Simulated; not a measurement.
Take Si (space group C2/m, No. 12; a = 13.8028 Å, b = 3.8401 Å, c = 6.3262 Å, α = γ = 90.00°, β = 96.76°; a cell from a computed database, its experimental status unchecked) as the base.

The values are results of PBEsol (plane waves to 420 eV, PAW, spin-orbit coupling left out), not measurements.

Perturbation: electron doping at 3.0×10^21 cm⁻³ (0.499 electrons per primitive cell of 8 atoms), with a uniform compensating background at fixed cell and a 300 K Fermi–Dirac width.

Problem. Estimate the effect on the largest internal atomic displacement.

Solution. The largest internal atomic displacement is 0.012 Å.

Problem. What happens to the Fermi level from band edge?

Solution. The Fermi level relative to the doped band's edge (positive inside the band; to 0.05 eV) is +0.65 eV.

Charged cell with a jellium background: band edges are those of the host's band count, energies are not comparable with the neutral cell, and many-body gap narrowing is missing. Stability against distortions was not tested. This is not the structure that Si has at room temperature and ambient pressure.

The program is a first-principles code.
